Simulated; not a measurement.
# Pressure series in GaN

The parent structure is GaN in the wurtzite structure (space group P6_3mc, No. 186; a = 3.183 Å, c = 5.185 Å).

Cell and atoms are relaxed at each pressure.

Calculations: unnamed code, PBEsol, PAW, cutoff 420 eV, no SOC.

| variant | density | electron mass | c/a ratio |
|---|---|---|---|
| base | 6.11 g/cm³ | 0.16 mₑ along c, 0.17 mₑ across (at Γ) | 1.629 |
| pressure −2 GPa | 6.05 g/cm³ | 0.15 mₑ along c, 0.17 mₑ across (at Γ) | 1.629 |
| pressure −1 GPa | (withheld) | 0.15 mₑ along c, 0.17 mₑ across (at Γ) | 1.629 |
| pressure 0.9 GPa | 6.14 g/cm³ | 0.16 mₑ along c, 0.18 mₑ across (at Γ) | 1.629 |
| pressure 2.1 GPa | 6.18 g/cm³ | 0.16 mₑ along c, 0.18 mₑ across (at Γ) | 1.629 |
| pressure 4.5 GPa | 6.25 g/cm³ | 0.17 mₑ along c, 0.18 mₑ across (at Γ) | 1.629 |
| pressure 9 GPa | 6.38 g/cm³ | 0.18 mₑ along c, 0.19 mₑ across (at Γ) | 1.630 |
| pressure 15 GPa | 6.55 g/cm³ | 0.19 mₑ along c, 0.21 mₑ across (at Γ) | 1.630 |
| pressure 22.5 GPa | 6.73 g/cm³ | 0.20 mₑ along c, 0.22 mₑ across (at Γ) | 1.630 |
| pressure 30 GPa | 6.91 g/cm³ | 0.21 mₑ along c, 0.23 mₑ across (at Γ) | 1.631 |

Problem. What belongs in the blanks?

Solution. 
- pressure −1 GPa, density: 6.08 g/cm³

The levels and masses belong to the bands next to the band gap. Load acts through the strain it causes; cell and atoms are relaxed under it. Masses are band curvatures over ±0.01 Å⁻¹ around the edge. Stability against distortions was not tested. Tetrahedral semiconductors of this kind turn to denser phases somewhere between about 1 and 50 GPa; those were not computed, so compressed cells here can lie past the real transition.
